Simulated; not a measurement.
Step 3 of a relaxation of a melt-quenched model of amorphous Si$_{24}$O$_{48}$H$_{2}$. It is a model cell: composition and starting density were chosen by hand, and all elements were melted together.

```xyz
74
Lattice="10.5917 0.0000 0.0000 0.0000 10.5917 0.0000 0.0000 0.0000 10.5917" Properties=species:S:1:pos:R:3 pbc="T T T"
Si     3.1192     8.4779    10.0143
Si     5.9463     4.8480    10.1015
Si     6.8764     6.4269     7.5549
Si     8.8262    10.2972     6.2717
Si     8.2912     2.7323     0.0065
Si     3.6481     9.7709     3.0318
Si     2.0137     2.7221     9.0565
Si     9.3042     0.9339     3.3705
Si     3.8143     0.8270    10.1226
Si     3.1092     7.1821     4.2363
Si     2.1146     8.1445     7.0063
Si     4.0324     4.3295     3.9984
Si     1.8267     3.2222     6.1216
Si     3.0946     0.3781     5.7485
Si     3.4570     3.4056     0.9279
Si     6.6632     3.9318     5.6376
Si     9.7702     4.6568     4.9909
Si     6.0904     0.9774     5.9248
Si     5.5638     9.5797     0.5197
Si     9.6322     3.1358     2.5747
Si     9.6811     7.3057     6.6333
Si     8.3587    10.5074     0.7717
Si     9.8767     1.0188     8.9752
Si     1.2964     8.1462     1.8862
O      1.9085     7.1148     3.1706
O      3.3627     0.3853     4.1318
O      2.1868     7.6652     0.4342
O      8.5132     6.6143     7.6164
O      5.3351     0.2511    10.0584
O      9.9661     4.5149     3.3585
O      2.9809     3.8731     5.1656
O      4.7335     8.3120    10.4629
O      6.3356     5.1950     6.6271
O      7.1288     3.8687    10.4050
O      9.0000     8.6888     6.0956
O      0.7819     1.6456     9.1281
O      6.0868     7.7714     7.1478
O      4.5881     4.4652     0.2084
O      7.6386     1.4049     0.6722
O      9.9318     6.2122     5.4396
O      0.5185     7.7374     7.2936
O      9.3520     0.3882     4.8887
O      3.4022     1.8460     8.9100
O      7.2187    10.5440     6.5718
O      0.3185     3.7048     5.6871
O      6.4494     2.5097     6.4211
O      0.0498     1.8413     2.8895
O      8.3294     2.2958     3.2027
O      2.8271    10.1257    10.0811
O      4.5909     0.5805     6.4325
O      4.9219     9.9756     1.9847
O      4.0434     8.4925     3.9817
O      9.5005    10.5243    10.1661
O      3.4950     3.8086     2.5078
O      8.9750    10.3571     2.2805
O      8.2489     4.1264     5.2967
O      6.2879     6.0009     9.0883
O      4.1286     5.9262     3.9948
O      6.3003     0.7568     4.3226
O      2.0516     1.6122     6.0567
O      3.7945     1.8145     0.8724
O      9.4158     3.4208     0.9757
O      8.8781     2.3339     9.1347
O      1.9420     3.6621     7.7209
O      7.1913     9.3675     0.5839
O      2.1554     3.5693    10.4972
O      2.2717     9.5417     2.2542
O      5.5853     3.8438     4.3692
O      2.6222     7.1346     5.8213
O      2.8775     7.9920     8.4453
O      2.3426     9.6656     6.4036
O      9.6884     0.3044     7.5258
H      6.5465     8.6144     6.9957
H      6.1217     1.4944     3.7155
```

These are PBE, scalar-relativistic without spin-orbit coupling (plane waves to 420 eV, PAW) values and carry that method's errors. Sampling: the zone centre alone; Fermi-Dirac width 0.02 eV; no spin polarisation. Si2 and Si24 (counting atoms from 1) each bind only three O atoms. The run holds their two dangling-bond electrons paired; a spin-polarised state was not tried and could give other forces near these atoms.

### Question
Give the forces on the atoms.

### Answer

```json
[
 {"atom": "Si1", "Fx": "0.02", "Fy": "0.24", "Fz": "-0.34"},
 {"atom": "Si2", "Fx": "0.04", "Fy": "-0.09", "Fz": "0.01"},
 {"atom": "Si3", "Fx": "0.03", "Fy": "0.12", "Fz": "-0.17"},
 {"atom": "Si4", "Fx": "-0.09", "Fy": "-0.05", "Fz": "-0.02"},
 {"atom": "Si5", "Fx": "0.08", "Fy": "0.00", "Fz": "0.04"},
 {"atom": "Si6", "Fx": "0.22", "Fy": "-0.03", "Fz": "0.35"},
 {"atom": "Si7", "Fx": "-0.04", "Fy": "-0.07", "Fz": "-0.04"},
 {"atom": "Si8", "Fx": "0.04", "Fy": "0.00", "Fz": "0.16"},
 {"atom": "Si9", "Fx": "0.04", "Fy": "-0.02", "Fz": "-0.06"},
 {"atom": "Si10", "Fx": "0.14", "Fy": "0.03", "Fz": "0.24"},
 {"atom": "Si11", "Fx": "-0.06", "Fy": "-0.04", "Fz": "-0.14"},
 {"atom": "Si12", "Fx": "-0.02", "Fy": "-0.07", "Fz": "0.06"},
 {"atom": "Si13", "Fx": "-0.01", "Fy": "0.02", "Fz": "0.00"},
 {"atom": "Si14", "Fx": "-0.08", "Fy": "-0.05", "Fz": "-0.04"},
 {"atom": "Si15", "Fx": "-0.26", "Fy": "-0.02", "Fz": "0.15"},
 {"atom": "Si16", "Fx": "0.06", "Fy": "-0.05", "Fz": "-0.06"},
 {"atom": "Si17", "Fx": "-0.02", "Fy": "-0.05", "Fz": "-0.01"},
 {"atom": "Si18", "Fx": "0.10", "Fy": "-0.01", "Fz": "0.02"},
 {"atom": "Si19", "Fx": "-0.22", "Fy": "-0.02", "Fz": "0.08"},
 {"atom": "Si20", "Fx": "0.11", "Fy": "0.02", "Fz": "0.02"},
 {"atom": "Si21", "Fx": "0.01", "Fy": "0.01", "Fz": "-0.01"},
 {"atom": "Si22", "Fx": "-0.06", "Fy": "-0.09", "Fz": "-0.05"},
 {"atom": "Si23", "Fx": "0.15", "Fy": "-0.02", "Fz": "-0.12"},
 {"atom": "Si24", "Fx": "0.20", "Fy": "0.01", "Fz": "0.02"},
 {"atom": "O25", "Fx": "-0.42", "Fy": "-0.05", "Fz": "-0.35"},
 {"atom": "O26", "Fx": "0.10", "Fy": "0.00", "Fz": "-0.07"},
 {"atom": "O27", "Fx": "-0.24", "Fy": "-0.26", "Fz": "0.32"},
 {"atom": "O28", "Fx": "0.02", "Fy": "-0.03", "Fz": "0.02"},
 {"atom": "O29", "Fx": "0.07", "Fy": "0.03", "Fz": "0.01"},
 {"atom": "O30", "Fx": "-0.01", "Fy": "0.02", "Fz": "-0.02"},
 {"atom": "O31", "Fx": "-0.01", "Fy": "-0.01", "Fz": "-0.03"},
 {"atom": "O32", "Fx": "0.08", "Fy": "-0.01", "Fz": "-0.04"},
 {"atom": "O33", "Fx": "-0.04", "Fy": "-0.03", "Fz": "0.16"},
 {"atom": "O34", "Fx": "0.12", "Fy": "-0.15", "Fz": "-0.02"},
 {"atom": "O35", "Fx": "-0.02", "Fy": "0.03", "Fz": "0.01"},
 {"atom": "O36", "Fx": "-0.07", "Fy": "0.05", "Fz": "0.05"},
 {"atom": "O37", "Fx": "-0.03", "Fy": "-0.05", "Fz": "0.02"},
 {"atom": "O38", "Fx": "-0.04", "Fy": "0.06", "Fz": "-0.16"},
 {"atom": "O39", "Fx": "0.01", "Fy": "0.01", "Fz": "0.00"},
 {"atom": "O40", "Fx": "-0.05", "Fy": "0.02", "Fz": "0.04"},
 {"atom": "O41", "Fx": "0.06", "Fy": "0.04", "Fz": "0.02"},
 {"atom": "O42", "Fx": "0.02", "Fy": "0.04", "Fz": "0.01"},
 {"atom": "O43", "Fx": "0.03", "Fy": "0.03", "Fz": "0.05"},
 {"atom": "O44", "Fx": "0.07", "Fy": "0.01", "Fz": "0.04"},
 {"atom": "O45", "Fx": "0.02", "Fy": "-0.02", "Fz": "0.00"},
 {"atom": "O46", "Fx": "0.02", "Fy": "0.00", "Fz": "0.01"},
 {"atom": "O47", "Fx": "0.01", "Fy": "-0.02", "Fz": "-0.02"},
 {"atom": "O48", "Fx": "-0.04", "Fy": "-0.06", "Fz": "-0.05"},
 {"atom": "O49", "Fx": "0.01", "Fy": "-0.10", "Fz": "-0.01"},
 {"atom": "O50", "Fx": "-0.10", "Fy": "-0.02", "Fz": "0.07"},
 {"atom": "O51", "Fx": "0.10", "Fy": "0.06", "Fz": "-0.04"},
 {"atom": "O52", "Fx": "0.18", "Fy": "0.07", "Fz": "0.07"},
 {"atom": "O53", "Fx": "-0.06", "Fy": "0.08", "Fz": "0.04"},
 {"atom": "O54", "Fx": "0.10", "Fy": "0.03", "Fz": "0.01"},
 {"atom": "O55", "Fx": "-0.06", "Fy": "0.03", "Fz": "-0.03"},
 {"atom": "O56", "Fx": "0.03", "Fy": "0.03", "Fz": "0.02"},
 {"atom": "O57", "Fx": "-0.14", "Fy": "-0.07", "Fz": "0.00"},
 {"atom": "O58", "Fx": "0.03", "Fy": "0.11", "Fz": "0.03"},
 {"atom": "O59", "Fx": "-0.04", "Fy": "0.14", "Fz": "-0.13"},
 {"atom": "O60", "Fx": "0.02", "Fy": "-0.05", "Fz": "0.04"},
 {"atom": "O61", "Fx": "0.11", "Fy": "0.01", "Fz": "-0.04"},
 {"atom": "O62", "Fx": "-0.06", "Fy": "0.04", "Fz": "0.00"},
 {"atom": "O63", "Fx": "-0.01", "Fy": "-0.03", "Fz": "0.03"},
 {"atom": "O64", "Fx": "0.00", "Fy": "0.03", "Fz": "-0.01"},
 {"atom": "O65", "Fx": "0.06", "Fy": "0.02", "Fz": "-0.01"},
 {"atom": "O66", "Fx": "0.09", "Fy": "0.11", "Fz": "-0.03"},
 {"atom": "O67", "Fx": "-0.45", "Fy": "-0.09", "Fz": "-0.29"},
 {"atom": "O68", "Fx": "-0.04", "Fy": "0.05", "Fz": "-0.04"},
 {"atom": "O69", "Fx": "0.10", "Fy": "-0.04", "Fz": "0.05"},
 {"atom": "O70", "Fx": "0.12", "Fy": "0.09", "Fz": "0.06"},
 {"atom": "O71", "Fx": "-0.02", "Fy": "0.04", "Fz": "0.05"},
 {"atom": "O72", "Fx": "-0.04", "Fy": "0.05", "Fz": "0.00"},
 {"atom": "H73", "Fx": "0.02", "Fy": "0.08", "Fz": "-0.01"},
 {"atom": "H74", "Fx": "0.02", "Fy": "-0.10", "Fz": "0.08"}
]
```
(forces in eV/Å)
